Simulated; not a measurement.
## (In,Cd)(P,S): CdIn7P7S

A 16-atom cell of (In,Cd)(P,S) started in the zinc blende structure, site fractions In 0.875, Cd 0.125, P 0.875, S 0.125, short-range order -0.14 among the nearest mixed sites (0 is random, a negative value favours unlike neighbours), space group R3m at the end, an ordered arrangement that its symmetry holds.

The mixing enthalpy is taken against the end members in the zinc blende type (which need not be the stable form of CdS), relaxed in the same cell and mesh.

These are PBE (plane waves to 420 eV, PAW) values and carry that method's errors. Scalar-relativistic, without spin–orbit coupling; PBE gaps are too small against experiment. Its k-point mesh 4×4×4, Fermi–Dirac width 0.01 eV.

- volume per atom: 26.54 Å³
- In–P bonds (within 1.22 times the sum of covalent radii): 2.572 Å on average, from 2.538 to 2.600 (24)
- In–S bonds (within 1.22 times the sum of covalent radii): 2.703 Å on average, from 2.680 to 2.711 (4)
- Cd–P bonds (within 1.22 times the sum of covalent radii): 2.548 Å on average, from 2.536 to 2.552 (4)
- mixing enthalpy per site of the first mixed sublattice: 75 meV
- departure of the mean lattice parameter from Vegard's line: +0.2 %
- PBE gap over the mesh and listed points off it: closed or nearly so

```yaml
crystal:
  lattice:
    - [0.00000, 5.96485, 5.96485]
    - [5.96485, 0.00000, 5.96485]
    - [5.96611, 5.96611, -0.00126]
  atoms:
    - { symbol: In, position: [0.99236, 0.00531, 0.99702] }
    - { symbol: In, position: [0.99120, 0.01852, 0.49909] }
    - { symbol: In, position: [0.99528, 0.49528, 0.01416] }
    - { symbol: In, position: [0.99120, 0.49120, 0.49909] }
    - { symbol: In, position: [0.50531, 0.00531, 0.99702] }
    - { symbol: Cd, position: [0.50130, 0.00130, 0.49611] }
    - { symbol: In, position: [0.50531, 0.49236, 0.99702] }
    - { symbol: In, position: [0.51852, 0.49120, 0.49909] }
    - { symbol: P, position: [0.12802, 0.12076, 0.12320] }
    - { symbol: P, position: [0.13090, 0.12145, 0.62620] }
    - { symbol: P, position: [0.12802, 0.62802, 0.12320] }
    - { symbol: S, position: [0.12496, 0.62496, 0.62512] }
    - { symbol: P, position: [0.62397, 0.12397, 0.12808] }
    - { symbol: P, position: [0.62145, 0.12145, 0.62620] }
    - { symbol: P, position: [0.62076, 0.62802, 0.12320] }
    - { symbol: P, position: [0.62145, 0.63090, 0.62620] }
```
